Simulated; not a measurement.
Start from ZrIr2 in the cubic Laves (MgCu2 type) structure (space group Fd-3m, No. 227; a = 7.346 Å).

One thing is altered: Re takes the place of Ir on all its sites, then cell and atoms are relaxed.

Levels (PAW): PBEsol (420 eV, no spin-orbit coupling); PBEsol+SOC (420 eV, with spin-orbit coupling).

The geometry is relaxed with PBEsol.

| Item | Result |
|---|---|
| PBEsol pressure | 0.0 GPa |

With PBEsol+SOC at the same geometry, the pressure goes from zero to 0.4 GPa.

Single points use the geometry relaxed with PBEsol. Differences between runs with and without spin-orbit coupling are approximate. Whether these cells are dynamically stable was not tested. As relaxed here, ZrRe2 is a hypothetical phase, not in the database extracts checked. The runs without spin-orbit coupling are not spin-polarised.
